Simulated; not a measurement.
Take In2Pt (space group Fm-3m, No. 225; a = 6.372 Å) as the base. Axes: x, y, z lie along the cube axes.

Method: PBEsol, PAW, 420 eV (no SOC).

The change: a free-standing slab of 2 layers (6 atoms, 3 a layer) is cut normal to [111], with 15 Å of vacuum and the in-plane cell held at bulk. Each layer is three atomic planes, In–Pt–In, so both faces end in In. The atoms are relaxed.

Question: What does the calculation give for the excess energy per area of both faces after the change?

Answer: The excess energy per area of both faces (slab less bulk energy over the cell's area: twice a surface energy) is 1.80 J/m² (uncertain by up to 0.05 J/m²).

Question: What does the calculation give for the change of the spacing d23 (between the second and third atomic planes from a face, Pt and In) from its bulk value of 0.920 Å after the change?

Answer: The change of the spacing d23 from its bulk value of 0.920 Å comes out as -0.4 %.

The excess energy carries the mismatch between the slab's and the bulk's meshes. Whether these cells are dynamically stable was not tested. All final runs are without spin polarisation.
